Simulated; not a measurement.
# A computed series for hypothetical I4_132 P: response to strain

Start from P (space group I4_132, No. 214; a = 6.116 Å; a hypothetical phase, not in the database extracts checked; relaxed with 0.1 eV smearing). Axes: x, y, z lie along the cube axes.

Strains are applied to the cell and any free atomic positions relax; under stress the whole cell relaxes.

All numbers come from Kohn–Sham DFT with the PBE functional, run with PAW and 420 eV plane waves, no SOC.

Notes on the quantities. energy relative to the base: free energy F.

```json
[
 {"variant": "base", "energy relative to the base": "0 meV/atom", "space group": "I4_132 (No. 214)", "volume per atom": "28.59 Å³"},
 {"variant": "isotropic strain −5.48 %", "energy relative to the base": "+113 meV/atom", "space group": "I4_132 (No. 214)", "volume per atom": "24.14 Å³"},
 {"variant": "uniaxial strain ε_xx = −0.40 %", "energy relative to the base": "+0.1 meV/atom", "space group": "I4_122 (No. 98)", "volume per atom": "28.48 Å³"},
 {"variant": "uniaxial stress, 1 GPa tension along x", "energy relative to the base": "___", "space group": "I4_122 (No. 98)", "volume per atom": "28.29 Å³"},
 {"variant": "uniaxial stress, 0.5 GPa compression along z", "energy relative to the base": "+3.7 meV/atom", "space group": "I4_122 (No. 98)", "volume per atom": "___"}
]
```

### Question
What belongs in the blanks?

### Answer

- uniaxial stress, 1 GPa tension along x, energy relative to the base: +9.9 meV/atom
- uniaxial stress, 0.5 GPa compression along z, volume per atom: 28.18 Å³

Stability under load was not tested beyond the relaxation.
